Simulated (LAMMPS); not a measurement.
An MD run on CdSe (zinc blende), solid and liquid side by side in a cell of 3400 atoms at 0 GPa.

Computed with classical MD, pair style sw, file CdTeZnSeHgS0.sw; code LAMMPS.

Starting crystal:

CdSe has the cubic space group F-43m (No. 216), the zinc blende structure, Pearson symbol cF8. Lattice parameters: a = b = c = 6.050 Å, α = β = γ = 90.00°. Cd on 4a is surrounded by 4 Se at 2.620 Å (tetrahedral). Se on 4d has 4 Cd at 2.620 Å (tetrahedral). (Neighbours: up to the widest gap in distance over summed covalent radii, below 1.35, at either atom; cation-cation and far metal-metal contacts left out.)

Question: What does the simulation give for the limit of superheating of the perfect crystal, the melting point?

Answer: limit of superheating of the perfect crystal: 2800 K; melting point: 2140 ± 43 K.

Caution: in nature this polymorph isn't the stable one over the whole range of temperature at this pressure, and short runs keep a crystal in its starting form. Caution: the error of the potential's melting point is set to 2 % at least, a picked allowance for cell size and run length.
